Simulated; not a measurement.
Take ZnInGaO4 (an ordered model of a crystal whose Ga and Zn share sites at random; space group R3m, No. 160; a = 3.3107 Å, c = 25.7621 Å (hexagonal axes)) as the base.

All numbers come from r2SCAN, scalar-relativistic without spin-orbit coupling.

Base values:

```
Property                                    Value
-----------------------------  ------------------
Lattice parameter a                       3.311 Å
Magnetic state                 not spin-polarised
Width of the top valence band             0.55 eV
```

The change: full substitution In → Cr, then cell and atoms are relaxed.

Tabulated Pauling electronegativity and covalent radius: In 1.78, 1.42 Å; Cr 1.66, 1.39 Å.

Problem. Predict the new lattice parameter a.

Solution. The lattice parameter a falls by 0.140 Å to 3.171 Å.

Problem. How does this affect the magnetic state?

Solution. Cr brings a local moment, and the run is ferromagnetic with 3 μB per cell (base: not spin-polarised). With one Cr atom in the primitive cell, antiferromagnetic order could not form, so this doesn't show which order is the ground state.

Problem. What does the calculation give for the width of the top valence band after the change?

Solution. The width of the top valence band grows by 1.35 eV (0.55 eV → 1.90 eV).

The levels and masses belong to the bands next to the band gap. No phonon test of stability was made. As relaxed here, ZnCrGaO4 is a hypothetical phase, not in the database extracts checked. No Hubbard U is applied and the magnetic state is the run's own (ZnCrGaO4 ferromagnetic); small cells can't hold the antiferromagnetic order that many such compounds have, so gaps and moments can be off.
